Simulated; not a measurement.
Starting structure for a constructed model of the (111) surface of fcc Au, a pseudomorphic layer of Sn in the other hollow (bottom of the slab: a bare face, its two planes held).

```xyz
7
Lattice="2.9396 0.0000 0.0000 -1.4698 2.5458 0.0000 0.0000 0.0000 30.5000" Properties=species:S:1:pos:R:3 pbc="T T T"
Au     0.0000     1.6972     8.0924
Au     1.4698     0.8486    10.4925
Au     0.0000     0.0000    12.8927
Au     0.0000     1.6972    15.2929
Au     1.4698     0.8486    17.6930
Au     0.0000     0.0000    20.0932
Sn     1.4698     0.8486    22.4076
```

The numbers are results of PBE (plane waves to 420 eV, PAW), not measurements.

Slab: 7 atoms, 14.3 Å thick at the start; k 15x15x1, smearing 0.1 eV, dipole-corrected; 2 atoms held, the rest relaxed; start symmetry kept, larger cells not searched; no spin, no spin-orbit, no U. Held atoms (counted from 1): 1, 2.

**Question.** Which atoms move most when this structure relaxes, how far, and what energy is gained?

**Answer.** the energy falls by 0.087 eV. In PBE it is, or lies within 0.01 eV a 1x1 cell of, the lowest of the 2 structures of its composition computed so far; larger cells were not tried. Moves over a fifth of the largest (Å, atoms counted from 1):

```csv
atom,Δx,Δy,Δz
Sn7,0.00,0.00,0.27
Au6,0.00,0.00,0.06
```

Path of the relaxation:

| step | E − E_final (eV) | largest force component (eV/Å) |
|---|---|---|
| 1 | 0.087 | 0.877 |
| 2 | 0.011 | 0.271 |
| 3 | 0.001 | 0.062 |
| 4 | 0.000 | 0.004 |
